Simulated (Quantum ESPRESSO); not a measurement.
Worked example: self-consistent single point of Zn2GaCuSe4 (I-42m, 8 atoms in the cell) in Quantum ESPRESSO.

Method: LDA (PZ)+U, PSlibrary PAW (LDA) pseudopotentials (plane waves; Quantum ESPRESSO 7.5).

```xyz
8
Lattice="-2.8533 2.8533 5.6821 2.8533 -2.8533 5.6821 2.8533 2.8533 -5.6821" Properties=species:S:1:pos:R:3 pbc="T T T"
Zn     0.0000     2.8533     2.8410
Zn     2.8533     0.0000     2.8410
Ga     0.0000     0.0000     5.6821
Cu     0.0000     0.0000     0.0000
Se     1.4195     1.4195    -1.3961
Se    -1.4338     1.4338     7.0782
Se     1.4338     1.4338     4.2860
Se     1.4338    -1.4338     7.0782
```

Reference input (self-consistent single point, DFT, LDA (PZ), plane waves, PSlibrary PAW (LDA) pseudopotentials): ecutwfc = 70 Ry; ecutrho = 420 Ry; occupations = smearing; smearing = fermi-dirac; degauss = 0.00147 Ry; K_POINTS = automatic 3 3 3 0 0 0; conv_thr = 1e-10 Ry. This run's input differs from it in these lines:

```diff
@@ -41,2 +41,4 @@
    2.85330000     2.85330000    -5.68207500
+HUBBARD {atomic}
+U Zn-3d 1
```

Log, with long lists cut:

```
     Self-consistent Calculation

     iteration #  1     ecut=    70.00 Ry     beta= 0.70

     =================== HUBBARD OCCUPATIONS ===================
     ------------------------ ATOM    1 ------------------------
     Tr[ns(  1)] =   9.99121
     eigenvalues:
       0.999  0.999  0.999  0.999  1.000
     ------------------------ ATOM    2 ------------------------
     Tr[ns(  2)] =   9.99121
     eigenvalues:
       0.999  0.999  0.999  0.999  1.000

     Number of occupied Hubbard levels =   19.9824

     Threshold (ethr) on eigenvalues was too large:
     Diagonalizing with lowered threshold

   [... lines left out ...]

     iteration #  2     ecut=    70.00 Ry     beta= 0.70

     total energy              =   -1688.89923407 Ry
     estimated scf accuracy    <       0.29819145 Ry

     iteration #  3     ecut=    70.00 Ry     beta= 0.70

     total energy              =   -1688.96884352 Ry
     estimated scf accuracy    <       0.13392725 Ry

   [... 9 blocks of this kind left out ...]

     iteration # 13     ecut=    70.00 Ry     beta= 0.70

     total energy              =   -1688.98982761 Ry
     estimated scf accuracy    <          5.9E-10 Ry

     iteration # 14     ecut=    70.00 Ry     beta= 0.70
     End of self-consistent calculation

     =================== HUBBARD OCCUPATIONS ===================
     ------------------------ ATOM    1 ------------------------
     Tr[ns(  1)] =   9.98092
     eigenvalues:
       0.998  0.998  0.998  0.999  0.999
     ------------------------ ATOM    2 ------------------------
     Tr[ns(  2)] =   9.98092
     eigenvalues:
       0.998  0.998  0.998  0.999  0.999

     Number of occupied Hubbard levels =   19.9618

     the Fermi energy is     5.6972 ev

!    total energy              =   -1688.98982761 Ry
     estimated scf accuracy    <          3.9E-11 Ry
     smearing contrib. (-TS)   =      -0.00000392 Ry
     internal energy E=F+TS    =   -1688.98982369 Ry

     Hubbard energy            =       0.00139985 Ry

     convergence has been achieved in  14 iterations

   [... lines left out ...]

     Total force =     0.007389     Total SCF correction =     0.000010

          total   stress  (Ry/bohr**3)                   (kbar)     P=      -52.44
  -0.00035460   0.00000000   0.00000000          -52.16        0.00        0.00
  -0.00000000  -0.00035460  -0.00000000           -0.00      -52.16       -0.00
   0.00000000  -0.00000000  -0.00036025            0.00       -0.00      -52.99

   JOB DONE.
```

The run converged in 14 iterations. Against the reference run the pressure hardly changes (-5.29 to -5.24 GPa), the largest force hardly changes (0.092 to 0.095 eV/Å) and the gap on the mesh hardly changes (0.235 to 0.241 eV).

The starting cell comes from a database of computed structures (which also holds hypothetical and non-ambient phases and stackings), without a prior relaxation at this level. Spin polarisation is off. The U value is a test value, and it acts on a full shell (Zn 3d), so it changes little here. With a pressure of about -5 GPa the cell is away from its equilibrium volume at this level.

Cost on one core of a shared machine: roughly 3 min.
